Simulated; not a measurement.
The parent structure is Co in the hcp (Mg type) structure (space group P6_3/mmc, No. 194; ferromagnetic).

```xyz
2
Lattice="2.4573 0.0000 0.0000 -1.2286 2.1281 0.0000 0.0000 0.0000 3.9686" Properties=species:S:1:pos:R:3 pbc="T T T"
Co     1.2286     0.7094     0.9922
Co     0.0000     1.4187     2.9765
```

All numbers come from PBEsol (PAW; 420 eV plane waves; scalar-relativistic without spin-orbit coupling).

Before the change:

The volume per atom is 10.38 Å³ and the c/a ratio comes out as 1.615.

The change: every Co is replaced by Os; the structure is relaxed again.

### Question
Predict the new volume per atom and c/a ratio.

### Answer
The volume per atom rises by 3.515 Å³ (10.38 Å³ → 13.89 Å³); the c/a ratio falls by 0.037, from 1.615 to 1.578.

The magnetic state is the one reached from the starting moments; the real material's order can differ, and small cells can't hold many antiferromagnetic ones. No phonon test of stability was made. The base started in P-3m1 and relaxed to P6_3/mmc at this level. Spin-polarised in the final run: base; the other runs are not.
